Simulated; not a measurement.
MoSe2: thickness series

Take MoSe2 in the 2H-MoS2 type structure (space group P6_3/mmc, No. 194; layered, stacked along the Cartesian z axis) as the base.

MoSe₂ is taken in the hexagonal space group P6₃/mmc (No. 194), Pearson symbol hP6. Cell: a = b = 3.2771 Å, c = 12.7318 Å, α = β = 90.00°, γ = 120.00°. Mo on 2c has 6 Se at 2.526 Å (trigonal prismatic). Se on 4f has 3 Mo at 2.526 Å (trigonal pyramidal). (Neighbours: up to the widest gap in distance over summed covalent radii, below 1.35, at either atom; cation-cation and far metal-metal contacts left out.)

Free-standing slabs (3 atom(s) a layer) normal to the stacking axis with 15 Å of vacuum; in-plane cell relaxed.

Calculations: PBE-D3(BJ) (PAW, no spin-orbit coupling).

Task: Only one of these has a direct gap. Which?
(A) 1 layer
(B) 3 layers
(C) 2 layers
(D) 4 layers

Result: A, 1 layer. Computed: 2 layers: indirect, Γ → K–Γ (47 % along); 4 layers: indirect, Γ → K–Γ (45 % along); 3 layers: indirect, Γ → K–Γ (45 % along); 1 layer: direct at K

No phonon test of stability was made. Labels are those of the standard path for the cell's own space group.
